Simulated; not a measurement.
The reference is GaSe in the beta-GaS type structure (space group P6_3/mmc, No. 194; a = 3.7048 Å, c = 15.5083 Å; layered, stacked along the Cartesian z axis).

Now apply this change: a free-standing slab of 2 layers (8 atoms, 4 a layer) is cut normal to the stacking axis, with 15 Å of vacuum and the in-plane cell relaxed.

Levels (PAW): PBEsol-D3(BJ) (420 eV, no spin-orbit coupling); r2SCAN (500 eV, no spin-orbit coupling).

The geometry is relaxed with PBEsol-D3(BJ).

- PBEsol-D3(BJ) smallest direct gap = 1.76 eV
- PBEsol-D3(BJ) lowest conduction level above the VBM at special points = M 1.64 eV; Γ 1.70 eV; K 1.79 eV
- PBEsol-D3(BJ) width of the top valence band = 1.72 eV

With r2SCAN at the same geometry, the smallest direct gap goes up by 0.57 eV to 2.33 eV; the lowest conduction level above the VBM at special points goes from M 1.64 eV; Γ 1.70 eV; K 1.79 eV to M 2.06 eV; Γ 2.30 eV; K 2.11 eV; the width of the top valence band increases by 0.081 eV (1.72 eV → 1.81 eV).

Single points use the geometry relaxed with PBEsol-D3(BJ). Stability against distortions was not tested. k-point labels follow each cell's own Brillouin zone.
